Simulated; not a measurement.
Here is the system:

End structure of H on the unreconstructed (101) (indexed on the two-atom tetragonal cell) surface of TiAl (top plane Al + Ti), one in a 2x1 cell, started at the site 'hollow Al-Ti-Ti over Al at depth 4.7 Å':

```
CELL_PARAMETERS angstrom
      5.65099     0.00000     0.00000
      0.00000     4.95231     0.00000
      0.00000     0.00000    26.00000
ATOMIC_POSITIONS crystal
  Al 0.00000 0.66085 0.36361
  Al 0.50000 0.66085 0.36361
  Ti 0.25000 0.16285 0.36891
  Ti 0.75000 0.16285 0.36891
  Al 0.00000 0.34787 0.45491
  Al 0.50000 0.34787 0.45491
  Ti 0.25000 0.84801 0.45596
  Ti 0.75000 0.84801 0.45596
  Al 0.00000 0.02489 0.54522
  Al 0.50000 0.02676 0.54455
  Ti 0.24998 0.52636 0.54440
  Ti 0.75002 0.52636 0.54440
  Al 0.00000 0.71280 0.63584
  Al 0.50000 0.71354 0.63630
  Ti 0.25578 0.20755 0.63118
  Ti 0.74422 0.20755 0.63118
  H  0.50000 0.36825 0.67302
```

Slab: 17 atoms, 7.1 Å thick at the start under the adsorbate (thin: gaps and levels are the slab's own); k 5x6x1, smearing 0.1 eV, dipole-corrected; 8 atoms held, the rest relaxed; symmetry of the start imposed; no spin, no spin-orbit, no U, no dispersion correction.

A negative energy means that adsorption releases energy.

Problem. Predict the adsorption energy against ½ H2(g) from PBE run with an electronic-structure code.

Solution. -88 kJ/mol

Problem. Estimate the work function of the top face that PBE returns for this input.

Solution. 4.32 eV

Problem. Give the change of the work function at the level PBE.

Solution. 0.016 eV
